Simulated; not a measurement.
An input for WC-type WC(0001), W-ended-slab alone, frozen as in the stack:

Input:
```yaml
crystal:
  lattice:
    - [2.867253238, 0.0, 0.0]
    - [-1.433626619, 2.483114144, 0.0]
    - [0.0, 0.0, 35.819]
  atoms:
    - { symbol: W, position: [0.333333333, 0.666666667, 0.250320258] }
    - { symbol: C, position: [0.666666667, 0.333333333, 0.288521354] }
    - { symbol: W, position: [0.333333333, 0.666666667, 0.328754269] }
    - { symbol: C, position: [0.666666667, 0.333333333, 0.36851278] }
    - { symbol: W, position: [0.333333333, 0.666666667, 0.408292636] }
    - { symbol: C, position: [0.666666667, 0.333333333, 0.448435158] }
    - { symbol: W, position: [0.333333333, 0.666666667, 0.486905463] }
  symmetry: { detect: true }
basis:
  ecutwfc: 500
  ecutrho_ratio: 4
  xc_grid: 4
kpoints:
  mp_grid: { grid: [18, 18, 1] }
hamiltonian:
  xc: r2scan
  dispersion: none
  pseudopotentials: { kind: paw }
scf:
  n_extra_bands: 17
  occupations: { method: fermi_dirac, width: 0.05 }
  convergence: { dr2_threshold: 0.000000001 }
output:
  eigenvalues: true
efield:
  axis: 3
  dipole_correction: true
```

The numbers are results of r2SCAN (plane waves to 500 eV, PAW), not measurements. No spin–orbit coupling. Its k-point mesh 18×18×1, Fermi–Dirac width 0.05 eV. A dipole correction is on.

### Question
What does the end of the output print (band table and long remarks left out, numbers rounded to eight decimals)?

### Answer
```
SCF converged after 16 iterations
an eigenvalue changed by more than its tolerance at an iteration that met the thresholds in force, so the SCF went on 2 times, its first undamped step at …
Free energy (F): -42342.055920 eV
Harris-Foulkes:  -42342.055920 eV  (|F-HF|=7.86e-10)
Internal energy: -42342.044924 eV  (E = F + TS)
E sigma→0 (E₀):  -42342.050422 eV
Entropy (-TS):   -0.010995 eV (-1.571 meV/atom)
Fermi energy:    3.074555 eV
Dipole field:    D = 0.000127 V/Å  (p = 0.000179 e·Å, saw-weighted, corrected)
Work function:   Φ+ = 4.9767 eV   Φ− = 4.9813 eV
Levels:          The Fermi level and band energies are counted from a zero that moves with the ramp; work functions are not
--- Per-component energies (eV) ---
  E_band       = -1545.428418
  E_kinetic    = 2075.561031
  E_local      = -176464.432240  (includes V_loc(G=0)·N_el)
  E_nonlocal   = 80.608718
  E_hartree    = 87243.560955
  E_xc         = -1139.744694
  E_vxc        = -1237.034695  (∫ρ·V_xc dr)
  E_paw        = -34673.618679  (= ΣΔE_a)
  E_vpaw       = -550.920475  (= ΣTr[D̂ρ^β])
  E_aug_tail   = -0.000182  (compensation charges beyond the density's cutoff)
  E_vtau       = 63.660059  (kinetic-family band-sum trace: ∫τ·v_τ [+ j·A + Jᵃ·Aᵃ] dr)
  E_efield     = 0.000000  (sawtooth field / dipole correction)
  E_vefield    = 0.000018  (∫n·V_field dr)
  E_ewald      = 80538.446285
  E_core_change = -2.426116  (= ΣΔE_core)
  E_smearing   = -0.010995  (= −TS)
  E_closure    = 0.000000  (closes the sum)
  Σ components = -42342.055920   (vs F -42342.055920, Δ=0.00e0)
```

Cost: about 100 core-seconds (a rough figure).
